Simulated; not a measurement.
# Convergence series on the (101) slab of ZrOs (cut from a parent of space group no. 221; 10 atoms in the cell)

```xyz
10
Lattice="3.2303 0.0000 0.0000 0.0000 4.5683 0.0000 0.0000 0.0000 25.2673" Properties=species:S:1:pos:R:3 pbc="T T T"
Zr     1.6151     1.1421     8.0000
Zr     1.6151     3.4262    10.3168
Zr     1.6151     1.1421    12.6337
Zr     1.6151     3.4262    14.9505
Zr     1.6151     1.1421    17.2673
Os     0.0000     3.4262     8.0000
Os     0.0000     1.1421    10.3168
Os     0.0000     3.4262    12.6337
Os     0.0000     1.1421    14.9505
Os     0.0000     3.4262    17.2673
```

Computed with LDA (PW92), PAW files made with PBE (plane waves).

The starting cell comes from a database of computed structures (which also holds hypothetical and non-ambient phases and stackings), without a prior relaxation at this level. The slab is cut from that crystal, and its faces are unrelaxed. Its lattice was rescaled in the plane by a random factor within 2.5 % of one. Spin polarisation is off. In the base run, forces exceed 1 eV/Å. Without a gap this mesh is coarse (it stands for a supercell whose shortest in-plane vector is 16 Å).

Held fixed: kpoints.mp_grid.grid = 5 4 1; hamiltonian.xc = lda; hamiltonian.pseudopotentials = {kind: paw} (the program's default PAW files); scf.occupations.method = cold; scf.occupations.width = 0.136 eV; efield.axis = 3; efield.dipole_correction = true.

ΔF is the free energy per atom less that of the last row (28.0).

| vacuum between outermost atoms (Å) | ΔF (meV/atom) | largest force (eV/Å) | plane waves | iterations |
|---|---|---|---|---|
| 3.0 | -254.7 | 0.541 | 3593 | 12 |
| 4.0 | -101.4 | 1.125 | 3857 | 15 |
| 5.0 | -29.4 | 1.877 | 4147 | 11 |
| 6.0 | -8.2 | 1.961 | 4423 | 11 |
| 8.0 | -0.68 | 1.983 | 5021 | 12 |
| 10.0 | -0.05 | 1.984 | 5573 | 12 |
| 12.0 | 0.00 | 1.984 | 6179 | 12 |
| 15.0 | 0.00 | 1.984 | 7053 | 12 |
| 16.0 | 0.01 | 1.984 | 7317 | 12 |
| 18.0 | 0.01 | 1.984 | 7931 | 12 |
| 22.0 | 0.01 | 1.984 | 9085 | 12 |
| 28.0 | 0.00 | 1.984 | 10837 | 12 |

Energy within 2 meV/atom of the last row: from vacuum between outermost atoms (Å) = 8.0 on; the one before it is off by 8.2 meV/atom.

Largest force within 0.005 eV/Å of the last row: from vacuum between outermost atoms (Å) = 8.0 on; the one before it is off by 0.022 eV/Å. The value it settles on is 1.984 eV/Å at this level of theory and with the other settings as held.

Keys are those of the program.
